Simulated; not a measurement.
Base system: Ca in the fcc (Cu type) structure (space group Fm-3m, No. 225; relaxed with 0.1 eV smearing).

```xyz
1
Lattice="0.0000 2.7633 2.7633 2.7633 0.0000 2.7633 2.7633 2.7633 0.0000" Properties=species:S:1:pos:R:3 pbc="T T T"
Ca     0.0000     0.0000     0.0000
```

Cartesian axes are those of the cell as printed.

Method: Kohn–Sham DFT with the PBE functional, run with PAW and 420 eV plane waves, no spin-orbit coupling.

Base values:

- Pressure: 0.0 GPa

Now apply this change: biaxial strain −2.03 %, plane normal [111], relaxed out of plane (Cartesian); in-plane vectors clamped, the third vector and the atoms free.

What does the calculation give for the out-of-plane strain, energy relative to the base and pressure after the change?

The out-of-plane strain amounts to +0.70 %; the energy rises by 5.0 meV/atom; the pressure (mean of the normal stresses, compression positive) goes from zero to 0.6 GPa.

Stability against distortions was not tested.
